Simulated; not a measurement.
K2S under a change: biaxial strain +2.00 %, plane normal [001], relaxed out of plane

Base system: K2S in the anti-fluorite structure (space group Fm-3m, No. 225; a = 7.462 Å). Axes: x, y, z lie along the cube axes.

Now apply this change: biaxial strain +2.00 %, plane normal [001], relaxed out of plane (Cartesian); in-plane vectors clamped, the third vector and the atoms free.

Level of theory: plane-wave PAW DFT at the PBE level (unnamed code 420 eV), scalar-relativistic without spin-orbit coupling. k-mesh 8×8×8 (Γ-centred); smearing 0.05 eV (Fermi–Dirac).

- Volume per atom: 35.61 Å³ (base 34.62 Å³)
- Space group: I4/mmm (No. 139) (base Fm-3m (No. 225))
- Shortest interatomic distance: 3.262 Å (base 3.231 Å)
- Energy relative to the base (free energy F): +3.2 meV/atom
- Pressure (mean of the normal stresses, compression positive): -0.49 GPa (base 0.01 GPa)
- Band gap: 2.23 eV (base 2.32 eV)
- Gap character: indirect, X → Γ
- Smallest direct gap: 2.38 eV (base 2.50 eV)
- Electron mass: 0.36 mₑ (at Γ) (base 0.36 mₑ (at Γ))
- Out-of-plane strain: -1.13 %
- Ratio −ε⊥/ε∥: 0.57
- Mean in-plane stress (compression positive): -0.7 GPa

Masses are band curvatures over ±0.01 Å⁻¹ around the edge. Whether these cells are dynamically stable was not tested. Labels are those of the standard path for the cell's own space group.
